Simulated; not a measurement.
**Fe: response to strain**

Start from Fe in the bcc (W type) structure (space group Im-3m, No. 229; a = 2.8316 Å; ferromagnetic; relaxed with 0.1 eV smearing).

Strains are applied to the cell and any free atomic positions relax.

Calculations: PBE (PAW; 420 eV plane waves; without spin-orbit coupling), earlier PAW set.

Notes on the quantities. energy relative to the base: free energy F.

```tsv
isotropic strain (%)	energy relative to the base (meV/atom)
-0.67	2.8
0	0.0
0.74	?
0.92	5.0
1.17	7.9
```

### Question
Fit ΔE = Aε² + Bε³ (ε in %) to the rows shown and predict the withheld row.

### Answer
Least squares on the printed values gives A = 6.09 and B = -0.26 meV/atom (largest residual 0.0 meV/atom); this predicts 3.2 meV/atom, and the run gives 3.2 meV/atom, in agreement.

Other magnetic orders, which the real material may have, were not ruled out. No phonon test of stability was made.
